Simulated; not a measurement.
Band offset of Si/Si0.5Ge0.5 (110) on Si by the potential line-up, from a (110) superlattice of 8 layers of Si and 8 of Si0.5Ge0.5 (both with the atomic sites of the diamond structure), in-plane lattice that of Si; the cell holds Si96Ge32 (the alloy is one fixed pattern in a 16-atom cell, repeated, and so ordered). Offsets are the edge of Si0.5Ge0.5 less that of Si.

Methods: PBE (plane waves to 420 eV, PAW); HSE06 (plane waves to 420 eV, PAW). Geometries and values that name no level are of the first. Scalar-relativistic, without spin–orbit coupling; PBE gaps are too small against experiment. Its k-point mesh 4×3×1, Fermi–Dirac width 0.01 eV. HSE06 ran on meshes of its own (5×4×5, 2×2×4); its edges and gaps are taken over the mesh and over extra points off it, mostly where PBE has its edges.

| quantity (eV) | Si | Si0.5Ge0.5 |
|---|---|---|
| valence edge over the bulk's mean potential (HSE06) | 4.333 | 4.301 |
| conduction edge over the same (HSE06) | 5.494 | 5.030 |

In the superlattice the mean electrostatic potential energy in Si0.5Ge0.5 lies +0.490 eV against that in Si (PBE).

**Question.** Work out the offsets.

**Answer.** Valence: 4.301 − (4.333) + (+0.490) = +0.458 eV. Conduction: 5.030 − (5.494) + (+0.490) = +0.026 eV, which is too near zero for its sign to be settled with these coarse HSE06 meshes and one alloy pattern.
